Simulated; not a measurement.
The reference is CsPbCl$_{3}$ in the cubic perovskite structure (space group Pm-3m, No. 221; a = 5.736 Å). Axes: x, y, z lie along the cube axes.

(Cell as relaxed with PBE.)

Levels (PAW, earlier PAW set): PBE (420 eV, no SOC); PBEsol (420 eV, without spin-orbit coupling).

Each level relaxes its own structure.

```tsv
base	PBE	PBEsol
volume per atom	37.74 Å³	35.48 Å³
lattice parameter a	5.736 Å	5.619 Å
band gap	2.22 eV	1.84 eV
```

The change: the symmetric strain tensor [0.0072 -0.0070 0.0122; -0.0070 0.0106 0.0080; 0.0122 0.0080 -0.0250]; the atoms relax in the strained cell.

```tsv
quantity	PBE	PBEsol
valley order (the lowest conduction-band minima on the path, energy above the VBM, named in the base's zone)	R along [111] 2.06 eV; M along [011] 2.57 eV; M along [101] 2.58 eV; M along [110] 2.66 eV; Γ 3.63 eV	___
energy relative to the base (free energy F)	+4.8 meV/atom	___
shift of the gap caused by the change	-0.16 eV	___
shortest interatomic distance	2.796 Å	___
```

### Question
Predict the PBEsol column.

### Answer

- valley order (the lowest conduction-band minima on the path, energy above the VBM, named in the base's zone), PBEsol: R along [111] 1.67 eV; M along [011] 2.26 eV; M along [101] 2.27 eV; M along [110] 2.36 eV; Γ 3.19 eV
- energy relative to the base (free energy F), PBEsol: +5.4 meV/atom
- shift of the gap caused by the change, PBEsol: -0.18 eV
- shortest interatomic distance, PBEsol: 2.739 Å

Both order the valleys alike; PBE's energy relative to the base lies 0.6 meV/atom below PBEsol's; PBE's shift of the gap caused by the change lies 0.02 eV above PBEsol's; PBE's shortest interatomic distance lies 0.057 Å above PBEsol's (2.1 %). Neither level is exact; PBEsol is the comparison here, not a measurement.

With Pb present, leaving out spin-orbit coupling can change the band edges. No phonon test of stability was made. Many cubic perovskites are stable only at high temperature; tilts and polar distortions were not tested. This is not the structure that CsPbCl3 has at room temperature and ambient pressure.
